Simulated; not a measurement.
Start of a relaxation of (Zr,Sc)(O,F)O alloy cell ScZrFO3 (baddeleyite start), prepared with a machine-learned potential:

```
CELL_PARAMETERS angstrom
      4.31628     0.09455     5.22948
     -5.11208     5.09770     0.01416
     -5.39917    -5.38444     0.06162
ATOMIC_POSITIONS crystal
  Sc 0.69529 0.94616 0.46867
  Sc 0.69529 0.44616 0.96867
  Zr 0.30056 0.55027 0.03429
  Zr 0.30056 0.05027 0.53429
  Zr 0.78277 0.02032 0.06885
  Zr 0.78277 0.52032 0.56885
  Sc 0.21368 0.48173 0.43454
  Sc 0.21368 0.98173 0.93454
  O  0.99067 0.13003 0.38787
  O  0.99067 0.63003 0.88787
  O  0.01431 0.36441 0.11408
  O  0.01431 0.86440 0.61408
  O  0.51561 0.59874 0.35431
  O  0.51561 0.09874 0.85431
  O  0.48754 0.90444 0.14318
  O  0.48754 0.40444 0.64318
  O  0.34032 0.80126 0.47096
  O  0.34032 0.30126 0.97096
  O  0.65723 0.70133 0.02457
  O  0.65723 0.20133 0.52457
  F  0.15785 0.52616 0.68734
  F  0.15785 0.02616 0.18734
  F  0.84416 0.97514 0.81135
  F  0.84417 0.47515 0.31135
```

Level of theory: PBE (plane waves to 420 eV, PAW). No spin–orbit coupling. Its k-point mesh 4×4×4, Fermi–Dirac width 0.01 eV.

Held fixed: nothing of the cell; free forces relaxed under 0.03 eV/Å.

Q: What does it relax into, and how much energy is released?

A: The energy falls by 0.051 eV, and the end has space group P1.

```
CELL_PARAMETERS angstrom
      4.29658     0.09675     5.17969
     -5.10552     5.08828     0.03019
     -5.39272    -5.37481     0.07362
ATOMIC_POSITIONS crystal
  Sc 0.69561 0.94775 0.46702
  Sc 0.69561 0.44775 0.96702
  Zr 0.30217 0.55112 0.03540
  Zr 0.30217 0.05112 0.53540
  Zr 0.78408 0.01968 0.06866
  Zr 0.78408 0.51968 0.56866
  Sc 0.21377 0.48361 0.43263
  Sc 0.21377 0.98361 0.93263
  O  0.98960 0.12937 0.38621
  O  0.98960 0.62937 0.88621
  O  0.01409 0.36376 0.11320
  O  0.01409 0.86376 0.61320
  O  0.51553 0.59837 0.35481
  O  0.51553 0.09837 0.85481
  O  0.48630 0.90364 0.14112
  O  0.48630 0.40364 0.64112
  O  0.33992 0.80290 0.47053
  O  0.33992 0.30290 0.97053
  O  0.65874 0.70142 0.02791
  O  0.65874 0.20142 0.52791
  F  0.15894 0.52459 0.68962
  F  0.15894 0.02459 0.18962
  F  0.84124 0.97380 0.81288
  F  0.84124 0.47380 0.31288
```
